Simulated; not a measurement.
Mg2Sn: energy against strain

Mg2Sn (antifluorite, Fm-3m, 26.406 Å³/atom at rest) under an equal strain ε in the (001) plane with the normal axis free, as in a coherent film. PBE in a plane-wave DFT program (PAW, default set), 420 eV, 15×15×15 Γ-centred mesh, Fermi-Dirac smearing 0.10 eV; ions are relaxed within the symmetry of each cell.

Here s stands for strain and y for E less E0.

```
strain (%)  E less E0 (meV/atom)
----------  --------------------
-3.00                          ?
-1.50                       2.94
-1.00                       1.26
-0.50                       0.30
0.00                        0.00
0.50                        0.34
1.00                        1.30
1.50                        2.84
```

Question: Fit y against s with a parabola, and predict the withheld value at s = -3.00.

Answer: Least squares gives y = -0.002 - 0.0129·s + 1.2848·s². Residuals (row less fit): 0.032, -0.036, -0.026, 0.002, 0.027, 0.030, -0.029; standard error 0.037 (degrees of freedom: 4). Twice the quadratic coefficient over the volume, 2 × 1.2848 meV × 10⁴ × 0.1602 / 26.406 Å³, is twice the biaxial elastic modulus of this plane = 156 ± 2.0 GPa. At the withheld row, y = -0.002 - 0.0129 × (-3.0) + 1.2848 × (-3.0)² = 11.600 meV/atom. The calculation gives 12.46 meV/atom, 0.860 meV/atom above the prediction (6.9 % of the range of y in the table). The row lies outside the fitted rows, so this is an extrapolation. From the scatter of the fitted rows alone, a prediction at this place has a standard error of 0.141 meV/atom, so the miss is 6.1 times that.

One order more, fitted to all 13 runs of the series, follows each within 0.01, so the miss is the next term of a smooth law. This level leaves no gap over 0.05 eV at strain -3.00, -1.50, -1.00, -0.50, 0.00, 0.50, 1.00, 1.50, where the mesh may be coarse. Rows are the converged runs of the series near zero and its far end; series whose fitted rows scatter by over a few per cent of the range, as at a crossing or softening among them, aren't shown in this form. Most that stay on the fit to the last digits aren't either.
